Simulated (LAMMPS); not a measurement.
LAMMPS 22 Jul 2025, classical MD, Born-Mayer-Huggins in the Tosi-Fumi form: NaCl, 21952 atoms.

- task = MD, nve
- potential = Born-Mayer-Huggins in the Tosi-Fumi form
- copies of the repeat unit = 14×14×14
- shape (slab and sphere leave vacuum in the box) = bulk
- temperature = 900 K
- steps = 400
- timestep = 2 fs
- neighbor skin = 2 Å
- neigh_modify = every 1 delay 0 check yes
- thermo = 100
- kspace_style = pppm
- kspace_accuracy = 0.0001
- pair cutoff = 10 Å
- -sf = omp
- newton = on (default)
- atom_modify sort (bins of 2 Å where set) = 1000 (default)
- comm_style = brick (default)
- kspace_modify = order 5 diff ik (default)
- box = 79.0 × 79.0 × 79.0 Å
- start = generated rock salt lattice, warmed in an untimed run
- compared values = energy and forces of the first step, drift over the run

Machine: one whole node, Arm Neoverse V2, 96 cores on 1 socket, no SMT, 1 L3 cache group.

Run on 4 ranks × 8 threads, it takes 2.3 s from launch to exit:

```bash
# ahead of the timed run: OMP_NUM_THREADS=1 mpirun -np 48 lmp -in in.warm -log none -nocite
OMP_NUM_THREADS=8 mpirun -np 4 lmp -sf omp -pk omp 8 -in in.lmp -log log.lammps -nocite
```

From its output:

```
  using 8 OpenMP thread(s) per MPI task
  1 by 2 by 2 MPI processor grid
  21952 atoms
  G vector (1/distance) = 0.27198768
  grid = 45 45 45
  stencil order = 5
  estimated relative force accuracy = 0.00011570972
  master list distance cutoff = 12
  ghost atom cutoff = 12
Per MPI rank memory allocation (min/avg/max) = 23.46 | 23.55 | 23.64 Mbytes
451.7% CPU use with 4 MPI tasks x 8 OpenMP threads
...
Loop time of 2.20362 on 32 procs for 400 steps with 21952 atoms

Performance: 31.367 ns/day, 0.765 hours/ns, 181.520 timesteps/s, 3.985 Matom-step/s
451.7% CPU use with 4 MPI tasks x 8 OpenMP threads

MPI task timing breakdown:
Section |  min time  |  avg time  |  max time  |%varavg| %total
---------------------------------------------------------------
Pair    | 0.76449    | 0.77983    | 0.79898    |   1.7 | 35.39
Kspace  | 1.2556     | 1.2718     | 1.2859     |   1.2 | 57.71
Neigh   | 0.042797   | 0.043122   | 0.043519   |   0.1 |  1.96
Comm    | 0.078979   | 0.081851   | 0.084304   |   0.7 |  3.71
Output  | 0.00017973 | 0.00021616 | 0.00028741 |   0.0 |  0.01
Modify  | 0.017718   | 0.017908   | 0.018124   |   0.1 |  0.81
Other   |            | 0.008927   |            |       |  0.41

Nlocal:           5488 ave        5516 max        5457 min
Histogram: 1 0 0 0 1 0 1 0 0 1
Nghost:          14079 ave       14113 max       14047 min
Histogram: 1 0 0 1 0 1 0 0 0 1
Neighs:         883192 ave      899686 max      868797 min
Histogram: 1 1 0 0 0 0 0 1 0 1

Total # of neighbors = 3532767
Ave neighs/atom = 160.93144
Neighbor list builds = 18
Dangerous builds = 0
```

Times are wall-clock medians of two to five runs, from launch to exit, with nothing else on the machine. Unless noted, each process is bound to its own block of adjacent cores. The times hold for this build (PyPI wheel: MPICH, OPENMP and OPT packages). Scratch files lie in a memory file system. A preparatory run goes ahead and isn't timed.

Q: Read the timing block: which change would cut the largest part, on the same cores and with the result kept within 1.0 meV/atom in energy, 10 meV/Å in forces on 48 atoms, 0.20 meV an atom in drift of the total energy?

A: The largest part is long-range solver (Kspace), 55 % of the time from launch to exit. Over the ranks it runs from 1.3 to 1.3 s, at 5488 atoms a rank on average. One change that relieves it (others may too): going from 4 ranks × 8 threads, suffix = omp to 32 ranks, suffix = none (plain styles) (default), the fastest among the values tried that keep the result: 2.3 s to 1.3 s (1.9× as fast). The largest move is in long-range solver (Kspace): 1.3 s to 0.35 s. What the program resolved moves too: grid of ranks from 1 by 2 by 2 to 2 by 4 by 4. These two results differ by: energy 0.0022 meV/atom, forces on 48 atoms 0.0014 meV/Å, drift of the total energy under 0.001 meV an atom. Others tried: 32 ranks, suffix = omp (1.4 s); 16 ranks × 2 threads, suffix = omp (1.5 s); 8 ranks × 4 threads, suffix = omp (1.8 s); 1 rank × 32 threads, suffix = omp (4.6 s).
